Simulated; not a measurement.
System: L1₂ (Cu3Au-type) Al₃Sc. Method: PBEsol (plane waves, PAW).

Settings: plane-wave cutoff 520 eV, 16×16×16 k mesh, Fermi–Dirac smearing 0.075 eV (set by the program), scalar-relativistic PAW data made under PBE.

Computed at the level's own relaxed cell.

Elastic tensor (GPa, Voigt notation, ions relaxed):

```
  190.4    42.4    42.4     0.0     0.0     0.0
   42.4   190.4    42.4     0.0     0.0     0.0
   42.4    42.4   190.4     0.0     0.0     0.0
    0.0     0.0     0.0    76.8     0.0     0.0
    0.0     0.0     0.0     0.0    76.8     0.0
    0.0     0.0     0.0     0.0     0.0    76.8
```

Worked from these constants: the tetragonal shear constant is C′ = (C11 − C12)/2 = 74.0 GPa against C44 = 76.8 GPa, so the tetragonal shear is the softer. The Zener ratio C44/C′ is 1.04 (1 for an isotropic solid), and the Cauchy pressure C12 − C44 is -34.4 GPa. With C11 + 2C12 = 275.2 GPa all three Born conditions hold; they don't test modes at the zone boundary.

The computed numbers hold no vibrational or temperature effects.

The program is a quantum-chemistry and plane-wave code.
